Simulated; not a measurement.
Start of a relaxation of (ZnTe)4/(CdS)5 zinc blende (111) superlattice on ZnTe (CdS held in this type, which need not be the stable form):

```yaml
crystal:
  lattice:
    - [4.36992, 0.00000, 0.00000]
    - [-2.18496, 3.78446, 0.00000]
    - [0.00000, 0.00000, 30.93443]
  atoms:
    - { symbol: Zn, position: [0.00000, 0.00000, 0.00000] }
    - { symbol: Te, position: [0.00000, 0.00000, 0.08651] }
    - { symbol: Zn, position: [0.33333, 0.66667, 0.11534] }
    - { symbol: Te, position: [0.33333, 0.66667, 0.20185] }
    - { symbol: Zn, position: [0.66667, 0.33333, 0.23068] }
    - { symbol: Te, position: [0.66667, 0.33333, 0.31719] }
    - { symbol: Zn, position: [0.00000, 0.00000, 0.34602] }
    - { symbol: Te, position: [0.00000, 0.00000, 0.43253] }
    - { symbol: Cd, position: [0.33333, 0.66667, 0.46041] }
    - { symbol: S, position: [0.33333, 0.66667, 0.54121] }
    - { symbol: Cd, position: [0.66667, 0.33333, 0.56814] }
    - { symbol: S, position: [0.66667, 0.33333, 0.64894] }
    - { symbol: Cd, position: [0.00000, 0.00000, 0.67587] }
    - { symbol: S, position: [0.00000, 0.00000, 0.75666] }
    - { symbol: Cd, position: [0.33333, 0.66667, 0.78359] }
    - { symbol: S, position: [0.33333, 0.66667, 0.86439] }
    - { symbol: Cd, position: [0.66667, 0.33333, 0.89132] }
    - { symbol: S, position: [0.66667, 0.33333, 0.97212] }
```

Computed with PBE (plane waves to 420 eV, PAW). Spin–orbit coupling is left out. Its k-point mesh 6×6×1, Fermi–Dirac width 0.01 eV.

Held fixed: cell quantities a, b, angles; free forces relaxed under 0.02 eV/Å.

**Question.** What does it relax into, and how much energy is released?

**Answer.** The energy falls by 0.383 eV, and the end has space group P3m1, which the start had and the run cannot lower.

```yaml
crystal:
  lattice:
    - [4.36992, 0.00000, 0.00000]
    - [-2.18496, 3.78446, 0.00000]
    - [0.00000, 0.00000, 30.90305]
  atoms:
    - { symbol: Zn, position: [0.00000, 0.00000, 0.99514] }
    - { symbol: Te, position: [0.00000, 0.00000, 0.08156] }
    - { symbol: Zn, position: [0.33333, 0.66667, 0.11003] }
    - { symbol: Te, position: [0.33333, 0.66667, 0.19649] }
    - { symbol: Zn, position: [0.66667, 0.33333, 0.22538] }
    - { symbol: Te, position: [0.66667, 0.33333, 0.31180] }
    - { symbol: Zn, position: [0.00000, 0.00000, 0.34056] }
    - { symbol: Te, position: [0.00000, 0.00000, 0.42670] }
    - { symbol: Cd, position: [0.33333, 0.66667, 0.46513] }
    - { symbol: S, position: [0.33333, 0.66667, 0.54765] }
    - { symbol: Cd, position: [0.66667, 0.33333, 0.57174] }
    - { symbol: S, position: [0.66667, 0.33333, 0.65486] }
    - { symbol: Cd, position: [0.00000, 0.00000, 0.67890] }
    - { symbol: S, position: [0.00000, 0.00000, 0.76201] }
    - { symbol: Cd, position: [0.33333, 0.66667, 0.78599] }
    - { symbol: S, position: [0.33333, 0.66667, 0.86913] }
    - { symbol: Cd, position: [0.66667, 0.33333, 0.89317] }
    - { symbol: S, position: [0.66667, 0.33333, 0.97655] }
```
